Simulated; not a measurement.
Results of LDA (PAW) for cubic perovskite KZnF3.

Input file:

Input:
```yaml
crystal:
  lattice:
    - [3.8918316034, 0.0, 0.0]
    - [0.0, 3.8918316034, 0.0]
    - [0.0, 0.0, 3.8918316034]
  atoms:
    - { symbol: K, position: [0.0, 0.0, 0.0] }
    - { symbol: Zn, position: [0.5, 0.5, 0.5] }
    - { symbol: F, position: [0.5, 0.0, 0.5] }
    - { symbol: F, position: [0.0, 0.5, 0.5] }
    - { symbol: F, position: [0.5, 0.5, 0.0] }
basis:
  ecutwfc: 520
  ecutrho_ratio: 4
  xc_grid: 2
kpoints:
  mp_grid: { grid: [8, 8, 8] }
hamiltonian:
  xc: lda
  dispersion: none
  pseudopotentials: { kind: paw }
scf:
  occupations: { method: fermi_dirac, width: 0.01 }
  convergence: { dr2_threshold: 0.0000000005 }
output:
  forces: true
  stress: true
  eigenvalues: true
```

Output (set-up and result lines):

```
Crystal: 5 atoms, lattice volume = 58.947 Å³
Basis set: ecut = 520 eV, 1575 PW (Γ), exchange–correlation on 60×60×60 points (8 copies of the dense FFT grid, shifted against one another)
Bands: 26, of which v1, the nominal top of the filled ones, is band 21 counted from 1 (20 counted from 0)
Symmetry: 48 space group operations
Space group: Pm-3m (ITA 221), of the structure as read, at distance tolerance 3.9e-5 Å
k-points: 35 of 512
Functional: x = slater, c = lda
SCF iter   1: F=—  HF=-7128.439870 eV  |F-HF|=—  |Δ(HF+E_count)|=         —  Δρ=2.09e-2  dr2=1.76e-1
SCF iter   2: F=—  HF=-7128.386309 eV  |F-HF|=—  |Δ(HF+E_count)|=   5.36e-2  Δρ=5.27e-3  dr2=5.98e-3
  ...
SCF iter   8: F=—  HF=-7128.384177 eV  |F-HF|=—  |Δ(HF+E_count)|=   2.90e-9  Δρ=2.22e-6  dr2=5.09e-9
SCF iter   9: F=-7128.384177 eV  HF=-7128.384177 eV  |F-HF|=3.55e-11  |Δ(HF+E_count)|=   1.70e-9  Δρ=4.68e-7  dr2=8.06e-11
SCF 1 converged in 9 iterations: F = -7128.384177 eV  dr2 = 8.06e-11
SCF converged after 9 iterations
Free energy (F): -7128.384177 eV
Internal energy: -7128.384177 eV  (E = F + TS)
E sigma→0 (E₀):  -7128.384177 eV
Fermi energy:    7.694805 eV
--- Forces (eV/Å), atoms counted from 1 ---
  atom   1  K     -0.00000000    -0.00000000    -0.00000000
  atom   2  Zn     0.00000000     0.00000000    -0.00000000
  atom   3  F      0.00000000    -0.00000000    -0.00000000
  atom   4  F      0.00000000    -0.00000000    -0.00000000
  atom   5  F      0.00000000    -0.00000000     0.00000000
--- Stress (GPa, compression-positive) ---
        6.868404       0.000000       0.000000
        0.000000       6.868404       0.000000
        0.000000       0.000000       6.868404
  P = ⅓ Tr σ = 6.8684 GPa (68.684 kbar)
```

The cell is one volume of an energy–volume scan, off the minimum.

The PAW data were made under PBE.

Note: the relaxation could not lower the start's symmetry, so the cell can be a saddle point above a distorted one.

The program is a code for electronic structure.
